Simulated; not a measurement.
Base system: KNbO₃ (space group P4mm, No. 99; a = 3.9750 Å, c = 4.1102 Å).

Structures relaxed with r2SCAN, no spin-orbit coupling, earlier PAW set.

Base:

Simulated powder pattern, Cu Kα, λ = 1.54184 Å (kinematic, ideal powder, no thermal factors, no anomalous dispersion; the 10 strongest lines at most, above 2 %, up to 2θ = 90°):

| 2θ (°) | I/Imax (%) | hkl |
|---|---|---|
| 21.62 | 23 | (001) |
| 22.37 | 42 | (100) |
| 31.31 | 100 | (101) |
| 31.84 | 47 | (110) |
| 44.06 | 20 | (002) |
| 45.65 | 39 | (200) |
| 55.38 | 19 | (112) |
| 56.39 | 36 | (211) |
| 65.31 | 22 | (202) |
| 66.54 | 11 | (220) |

Perturbation: cell and atoms relaxed at a pressure of 9 GPa.

### Question
Predict the new powder pattern.

### Answer

Simulated powder pattern, Cu Kα, λ = 1.54184 Å (kinematic, ideal powder, no thermal factors, no anomalous dispersion; the 10 strongest lines at most, above 2 %, up to 2θ = 90°):

| 2θ (°) | d (Å) | I/Imax (%) | hkl |
|---|---|---|---|
| 22.37 | 3.974 | 22 | (001) |
| 22.62 | 3.931 | 44 | (100) |
| 32.02 | 2.795 | 100 | (101) |
| 32.20 | 2.780 | 49 | (110) |
| 45.66 | 1.987 | 20 | (002) |
| 46.18 | 1.966 | 40 | (200) |
| 56.97 | 1.616 | 19 | (112) |
| 57.30 | 1.608 | 36 | (211) |
| 66.96 | 1.397 | 22 | (202) |
| 67.37 | 1.390 | 11 | (220) |

The indices refer to the base's conventional cell; one index is shown for lines that coincide.

Load acts through the strain it causes; cell and atoms are relaxed under it. Stability against distortions was not tested. No other phases were tried under pressure. This is not the structure that KNbO3 has at room temperature and ambient pressure.
